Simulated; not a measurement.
Defect migration in rock-salt TiN: interstitial Ti, neutral cell. These are PBE, PAW (plane waves to 420 eV) values and carry that method's errors.

64-site cell at the relaxed PBE lattice, a 2×2×2 k-point mesh shifted by half a step, smearing 0.10 eV, spin-restricted, no finite-size correction. Energies are static. Sites that were not tried may lie lower.

Barriers: single points on a 4×4×4 k-point mesh shifted by half a step at the bands' geometries (they differ from the bands' own by up to 0.21 eV, and are uncertain by about as much).

Relaxed starting cell (atoms counted from 1):

```yaml
crystal:
  lattice:
    - [8.49380, 0.00000, 0.00000]
    - [0.00000, 8.49380, 0.00000]
    - [0.00000, 0.00000, 8.49380]
  atoms:
    - { symbol: Ti, position: [0.00034, 0.00031, 0.00118] }
    - { symbol: Ti, position: [0.99612, 0.99604, 0.50176] }
    - { symbol: Ti, position: [0.99609, 0.50091, 0.99693] }
    - { symbol: Ti, position: [0.99564, 0.50179, 0.50270] }
    - { symbol: Ti, position: [0.50091, 0.99610, 0.99698] }
    - { symbol: Ti, position: [0.50176, 0.99560, 0.50264] }
    - { symbol: Ti, position: [0.50174, 0.50168, 0.99647] }
    - { symbol: Ti, position: [0.53106, 0.53101, 0.53204] }
    - { symbol: N, position: [0.25045, 0.00082, 0.00167] }
    - { symbol: N, position: [0.24851, 0.99250, 0.50219] }
    - { symbol: N, position: [0.24848, 0.50135, 0.99334] }
    - { symbol: N, position: [0.24626, 0.50345, 0.50429] }
    - { symbol: N, position: [0.75239, 0.99742, 0.99830] }
    - { symbol: N, position: [0.74905, 0.00080, 0.50023] }
    - { symbol: N, position: [0.74903, 0.49933, 0.00171] }
    - { symbol: N, position: [0.75739, 0.50135, 0.50224] }
    - { symbol: Ti, position: [0.99567, 0.24804, 0.24893] }
    - { symbol: Ti, position: [0.99620, 0.24895, 0.75463] }
    - { symbol: Ti, position: [0.99615, 0.75373, 0.24983] }
    - { symbol: Ti, position: [0.00038, 0.74947, 0.75031] }
    - { symbol: Ti, position: [0.53070, 0.21878, 0.21985] }
    - { symbol: Ti, position: [0.50166, 0.24805, 0.75504] }
    - { symbol: Ti, position: [0.50168, 0.75417, 0.24895] }
    - { symbol: Ti, position: [0.50086, 0.75373, 0.75465] }
    - { symbol: N, position: [0.24660, 0.24660, 0.24746] }
    - { symbol: N, position: [0.24851, 0.24849, 0.75810] }
    - { symbol: N, position: [0.24848, 0.75725, 0.24934] }
    - { symbol: N, position: [0.25044, 0.74901, 0.74988] }
    - { symbol: N, position: [0.75724, 0.24844, 0.24933] }
    - { symbol: N, position: [0.74904, 0.25041, 0.74988] }
    - { symbol: N, position: [0.74902, 0.74899, 0.25132] }
    - { symbol: N, position: [0.75243, 0.75242, 0.75332] }
    - { symbol: Ti, position: [0.24810, 0.99564, 0.24896] }
    - { symbol: Ti, position: [0.24898, 0.99616, 0.75457] }
    - { symbol: Ti, position: [0.21882, 0.53073, 0.21979] }
    - { symbol: Ti, position: [0.24808, 0.50166, 0.75506] }
    - { symbol: Ti, position: [0.75373, 0.99618, 0.24982] }
    - { symbol: Ti, position: [0.74948, 0.00033, 0.75034] }
    - { symbol: Ti, position: [0.75426, 0.50157, 0.24903] }
    - { symbol: Ti, position: [0.75378, 0.50087, 0.75463] }
    - { symbol: N, position: [0.00083, 0.00080, 0.25129] }
    - { symbol: N, position: [0.99745, 0.99745, 0.75324] }
    - { symbol: N, position: [0.99243, 0.50134, 0.24936] }
    - { symbol: N, position: [0.00085, 0.49936, 0.74990] }
    - { symbol: N, position: [0.50137, 0.99237, 0.24936] }
    - { symbol: N, position: [0.49940, 0.00079, 0.74991] }
    - { symbol: N, position: [0.50355, 0.50356, 0.24698] }
    - { symbol: N, position: [0.50135, 0.50131, 0.75833] }
    - { symbol: Ti, position: [0.24814, 0.24811, 0.99652] }
    - { symbol: Ti, position: [0.21901, 0.21896, 0.53152] }
    - { symbol: Ti, position: [0.24894, 0.75372, 0.99703] }
    - { symbol: Ti, position: [0.24817, 0.75420, 0.50250] }
    - { symbol: Ti, position: [0.75372, 0.24896, 0.99702] }
    - { symbol: Ti, position: [0.75421, 0.24811, 0.50253] }
    - { symbol: Ti, position: [0.74946, 0.74943, 0.00126] }
    - { symbol: Ti, position: [0.75372, 0.75373, 0.50171] }
    - { symbol: N, position: [0.00083, 0.25042, 0.00168] }
    - { symbol: N, position: [0.99252, 0.24849, 0.50221] }
    - { symbol: N, position: [0.99741, 0.75238, 0.99831] }
    - { symbol: N, position: [0.00083, 0.74902, 0.50023] }
    - { symbol: N, position: [0.50137, 0.24846, 0.99338] }
    - { symbol: N, position: [0.50345, 0.24626, 0.50429] }
    - { symbol: N, position: [0.49936, 0.74901, 0.00168] }
    - { symbol: N, position: [0.50135, 0.75734, 0.50221] }
    - { symbol: Ti, position: [0.37529, 0.37533, 0.37591] }
```

End state 1 differs by these moves (Å; atoms that move under 0.08 Å are left out):

| atom | element | Δx | Δy | Δz |
|---|---|---|---|---|
| 2 | Ti | 0.08 | 0.00 | 0.00 |
| 3 | Ti | 0.08 | 0.00 | 0.00 |
| 4 | Ti | 0.09 | 0.00 | 0.00 |
| 8 | Ti | -0.51 | 0.00 | 0.00 |
| 10 | N | 0.03 | 0.07 | -0.02 |
| 11 | N | 0.04 | -0.02 | 0.07 |
| 14 | N | 0.03 | -0.07 | 0.02 |
| 15 | N | 0.04 | 0.02 | -0.07 |
| 17 | Ti | 0.09 | 0.00 | 0.00 |
| 21 | Ti | -0.51 | 0.00 | 0.00 |
| 27 | N | 0.04 | -0.07 | 0.02 |
| 31 | N | 0.04 | 0.07 | -0.02 |
| 35 | Ti | 0.24 | -0.25 | 0.25 |
| 39 | Ti | 0.24 | 0.25 | -0.25 |
| 43 | N | 0.14 | 0.00 | 0.00 |
| 50 | Ti | 0.24 | 0.25 | -0.25 |
| 54 | Ti | 0.24 | -0.25 | 0.25 |
| 58 | N | 0.14 | 0.00 | 0.00 |
| 65 | Ti | 2.13 | 0.00 | 0.00 |

**Question.** What is the computed forward and backward barriers to end state 1 (PBE, PAW)?

**Answer.** forward 0.89 eV, backward 0.89 eV; at the saddle point atom 65 has neighbours 2 N at 1.83, 2 N at 2.17; Ti at 1.94, Ti at 2.33 Å. The saddle point's order was not checked, and it lies on a symmetry element of the cell, where a band can be held.
